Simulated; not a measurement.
A constructed model of the (111) surface of fcc Pd, a pseudomorphic layer of Nb in the host's stacking (bottom of the slab: a bare face, its two planes held)

The numbers are results of PBE (plane waves to 420 eV, PAW), not measurements.

Set-up: 7 atoms, 14.1 Å thick at the start; mesh 15x15x1; 0.1 eV smearing; dipole correction on; 2 atoms held, the rest relaxed; symmetry of the start imposed; no spin, no spin-orbit, no U. In PBE it is, or lies within 0.01 eV a 1x1 cell of, the lowest of the 2 structures of its composition computed so far; larger cells were not tried.

The work function of the top face is 4.94 eV and the energy released by relaxation is 0.38 eV, counted from a guessed start in which the Nb layer stood 0.38 Å further out than it ends; it depends on that start and is no property of the surface alone. The cost is roughly 3 core-minutes.
